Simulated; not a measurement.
Adsorption energy and surface dipole of F on the 1x1 (0001) surface of Ti3Al (cut with top plane Al + 3 Ti), one in a 1x1 cell, started at the site 'top Ti', worked from the runs' numbers; total energies count from the potentials' own zero.

Host crystal: Ti3Al, a metal or without a clear band gap (PBE).

Calculation: r2SCAN, at the PBE geometry (plane waves to 500 eV, PAW).

Model: 17-atom slab, 7.1 Å thick at the start under the adsorbate (thin: gaps and levels are the slab's own), 6x6x1 mesh, Fermi-Dirac 0.1 eV, dipole correction, single point; on the structure that PBE left under its start's symmetry; no spin, no spin-orbit, no U, no dispersion correction. At the end it is bonded to 3 Ti. In PBE it is, or lies within 0.03 eV of, the lowest of the starts that converged; the order may differ at this level.

| quantity | value |
|---|---|
| slab with the adsorbate | -33024.184 eV |
| clean slab, same cell and mesh | -32211.325 eV |
| reference, ½ F2(g) | -806.853 eV |
| area of the cell | 28.69 Å² |
| change of the step from the bottom to the top vacuum level | -0.210 eV |

**Question.** What is the adsorption energy against this reference?

**Answer.** E(slab + adsorbate) − E(slab) − E(reference) = -6.01 eV, so in this state the adsorbate is more stable than in the reference, at a coverage of 3.49 a nm².

**Question.** What dipole does adsorption add to the slab along the outward normal (Helmholtz relation, ε₀ = 0.005526 e/(V·Å))?

**Answer.** p = −ε₀·A·ΔV = 0.033 e·Å = 0.16 D; its positive end points to the vacuum, which lowers the vacuum level.
